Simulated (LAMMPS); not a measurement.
Atomistic model of a symmetric tilt boundary about [1-10] in Ni (fcc), boundary plane (112) of one grain on (-1-12) of the other.

All values are model results, not measurements: classical force field (static), pair style eam, the elements' _u3.eam files (universal-3 set of Foiles, Baskes and Daw) (LAMMPS).

```
Property                                                              Result
------------------------------------  --------------------------------------
boundary energy (lowest found)                                    0.862 J/m²
excess volume                                                         0.05 Å
Σ                                                                          3
rotation about the axis                                              70.53 °
disorientation (full cubic symmetry)                                 60.00 °
largest excess energy of an atom                                     0.14 eV
lattice constant at 0 K                                              3.520 Å
cost                                  about 22 core-seconds (a rough figure)
```

Potential: the _u3.eam files of the LAMMPS distribution; the Cu file's header cites Foiles et al, Phys Rev B, 33, 7983 (1986).
